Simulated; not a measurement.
Consider this model of amorphous alumina (Al$_{40}$O$_{60}$).

```xyz
100
Lattice="10.1018 0.1659 -0.0449 0.1659 10.4385 -0.1885 -0.0449 -0.1885 10.4657" Properties=species:S:1:pos:R:3 pbc="T T T"
Al     1.1514     0.0694     3.5094
Al     2.6011     5.6932     2.2732
Al     6.5794     1.2063     1.7891
Al     0.8860     7.5649     4.3402
Al     5.8135     5.5474     6.3550
Al     5.4698    10.0398     7.2946
Al     1.2146     3.9163     7.7715
Al     6.0034     8.7761     2.9240
Al     5.3700     6.9596     0.6542
Al     2.6909     0.9964     0.8343
Al     6.0291     3.5080    10.0253
Al     3.6526     4.9920     9.8331
Al     9.1178     1.7143     5.6145
Al     1.0684     6.6655    10.1894
Al     7.4845     3.9977     4.5301
Al     7.7998     9.1463     6.0257
Al     6.3041     2.4904     6.9057
Al     3.8825     2.8630     7.6643
Al     2.2630     9.5394     6.1356
Al     7.8759     6.0353     9.1840
Al     8.2024     7.2331     1.2312
Al     5.0740     7.3723     8.3209
Al    10.1128     9.5277     0.7125
Al     9.4318     2.0804     2.7721
Al     9.1842     6.0272     6.3344
Al     3.8653     0.2227     3.7321
Al     9.8771     5.1692     3.3200
Al     8.7302     3.3979     8.7066
Al     3.0721     8.3340     1.8476
Al     5.3950     9.9807    -0.0892
Al     2.2276     6.4033     7.1646
Al     7.9851     0.2650     9.3388
Al     7.8387     4.2019     1.4969
Al     0.1218     8.5481     8.0108
Al     0.7873     1.2734     8.2834
Al     2.7603     3.2097     2.9923
Al     0.5480     2.4869     0.2770
Al     8.6681     9.8340     3.4584
Al     4.6489     7.9686     5.4987
Al     5.3167     5.6786     3.0590
O      1.4958     0.9424     9.9289
O      6.4768     7.1066     2.2713
O      1.9513     7.2280     2.9942
O      0.2768     9.1107     3.7581
O      9.4702     9.4535     9.4382
O      4.9460     1.3806     7.2388
O      7.5430     5.3184     5.6846
O      6.6631     2.7975     1.0338
O      8.8072     5.7095     2.0140
O      6.6588     4.4399     3.0525
O      4.4882     8.8317     3.9010
O      9.7727     6.4642     4.5468
O      9.7552     2.4945     7.1026
O      6.1440     8.5498     6.3601
O      5.2191     9.0888     8.7935
O      0.2310     0.4459     1.8771
O      2.6943     4.9089     8.2140
O      7.9859     1.0495     2.9122
O      2.1971     5.5873     0.4484
O      7.7363     4.4370    10.1477
O      2.8216    10.1732     2.1255
O      2.1769     2.3669     7.5270
O      5.2131     6.3236     4.7787
O      9.0222     7.9242     6.8273
O      1.3152     7.2964     8.4914
O      4.8765     8.7626     1.0761
O      1.0035    10.0318     7.3249
O      9.3786     3.1541     1.3852
O      3.9206     9.4090     6.5548
O      9.0689     3.6751     3.8647
O      5.5429     0.1896     2.8525
O      3.5484     1.9308     3.7866
O      9.1442     1.6400     9.4180
O      6.3884     6.2142     7.9587
O      7.3711     8.8480     4.1198
O      4.0439     6.7747     1.9835
O      8.8325     5.1354     7.9344
O      1.7992     7.7873     5.8693
O      4.1536     6.7428     9.6598
O      9.3935     6.7423    10.2130
O      8.7713     8.8658     1.7309
O      4.3681     3.3489     9.3003
O      8.7728    10.4762     5.3154
O      0.4411     3.4708     9.3467
O      7.3616    10.3579     7.5795
O      6.8997     0.2155     0.2640
O      6.9834     2.8440     8.4774
O      1.5458     8.3692     0.6543
O      2.0260     2.5205     1.4821
O      7.4245     2.5056     5.5424
O      2.4961    10.3308     4.6165
O      6.9911     7.3061    -0.1525
O      1.4326     4.5227     3.0895
O      4.3190     0.9741     0.3363
O      3.8773     4.5584     2.9067
O      0.8666     5.2394     6.5954
O      5.1219     3.8608     6.6035
O      0.2295     1.4340     4.2793
O      5.2891     5.1114     0.4657
O      4.0532     6.8126     6.9047
```

The numbers are results of PBE, scalar-relativistic without spin-orbit coupling (plane waves to 420 eV, PAW), not measurements.

Preparation: random packing, a CHGNet melt and quench, and a DFT relaxation. O atoms were pushed apart under 1.9 Å during the dynamics, to hinder bonds among them. The hot cell started wider than the set density and was brought back towards it in steps. It is the lowest in DFT energy of 8 quenches. It is a model cell: composition and starting density were chosen by hand, and all elements were melted together. No dispersion term was used. Its density started from a set value of 3.10 and ended at 3.07 g/cm³. Cooling (nominally 550 K/ps over its main leg) ran many orders faster than in experiment, which tends to leave more defects and strain. Values belong to this one cell and scatter from quench to quench. Volume and shape were free in the relaxation.

Neighbours within Al-Al 2.66 Å, Al-O 2.26 Å, O-O 1.58 Å count as bonded. Two cations that share two anions don't count as bonded, nor two that share one unless they lie closer than Al-Al 2.59 Å.

**Question.** Give the coordination numbers, mean bond lengths and angles.

**Answer.** 
| Quantity | Result |
|---|---|
| Mean coordination of Al by anions | 4.62 (17 with 4, 21 with 5, 2 with 6) |
| Mean coordination of O | 3.08 (2 with 2, 51 with 3, 7 with 4) |
| Mean Al-O bond | 1.856 Å (spread 0.085 Å, 185 counted) |
| Bond angle at Al | mean 107.1°, spread 23.3° |
| Bond angle at O | mean 115.5°, spread 17.5° |

**Question.** List the pairs of like atoms that count as bonded by the rules above.

**Answer.** There are none by these rules.
